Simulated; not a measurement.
MgO (rocksalt, lowered to Immm by the stress; directions of the cubic cell), PBEsol, rigid bands: Condition of this run: uniaxial stress along [110] of 1 GPa (compression positive) (the target of the relaxation). band gap 4.63 eV, N_c = 5.39e18 cm⁻³ and N_v = 2.08e20 cm⁻³ at 300 K, conductivity masses along [001] of 0.351 mₑ (electrons) and 2.28 mₑ (holes). Take k_BT = 0.02585 eV.

Question: What thermal injection velocity √(2k_BT/πm) limits a ballistic channel?

Answer: 9.08e6 cm/s for electrons and 3.56e6 cm/s for holes, a ratio of √(m_h/m_e) = 2.55, for dilute carriers.

Question: Find the intrinsic carrier density and the intrinsic Fermi level.

Answer: n_i = √(N_c N_v) exp(−E_g/2k_BT) = 3.35e19 × exp(−89.55) = 4.3e-20 cm⁻³. The level lies (k_BT/2) ln(N_v/N_c) = 47 meV from mid-gap (positive towards the conduction band). Each 0.1 eV added to the gap lowers n_i by a factor of 6.9.

Question: A film of it is 3 nm thick. Estimate the confinement energies in an infinite well.

Answer: ħ²π²/(2m t²) = 0.376 eV·nm²/(m/mₑ × t²) gives 119 meV for electrons and 18.3 meV for holes, so the gap would widen to about 4.77 eV. Finite barriers and nonparabolic bands lower this, and with several valleys or bands the heaviest mass along the normal sets the lowest level, not this average.

Rigid, parabolic bands with the computed gap, which PBEsol puts far below the measured one, so the real n_i is lower by many orders of magnitude; masses take one relaxation time for all states. Spin-orbit coupling is left out.
